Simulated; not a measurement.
The parent structure is Ag in the fcc (Cu type) structure (space group Fm-3m, No. 225; relaxed with 0.1 eV smearing).

```
CELL_PARAMETERS angstrom
      0.00000     2.07416     2.07416
      2.07416     0.00000     2.07416
      2.07416     2.07416     0.00000
ATOMIC_POSITIONS crystal
  Ag 0.00000 0.00000 0.00000
```

Cartesian axes are those of the cell as printed.

The values are results of PBE (PAW, without spin-orbit coupling), not measurements.

Strains are applied to the cell and any free atomic positions relax.

One change was made to it. Results:

| quantity | base | after |
|---|---|---|
| pressure (mean of the normal stresses, compression positive) | 0.0 GPa | 0.1 GPa |
| shortest interatomic distance | 293.3 pm | 288.7 pm |
| energy relative to the base (free energy F) | 0 meV/atom | +2.2 meV/atom |

### Question
Which of these changes matches the shifts?
(A) isotropic strain −2.46 %
(B) uniaxial strain ε_xx = +4.92 %
(C) tensor shear ε_yz = −1.59 %

### Answer
C, tensor shear ε_yz = −1.59 %. For comparison, the energy relative to the base in the other runs: uniaxial strain ε_xx = +4.92 % gives +13 meV/atom; isotropic strain −2.46 % gives +31 meV/atom.

Stability against distortions was not tested.
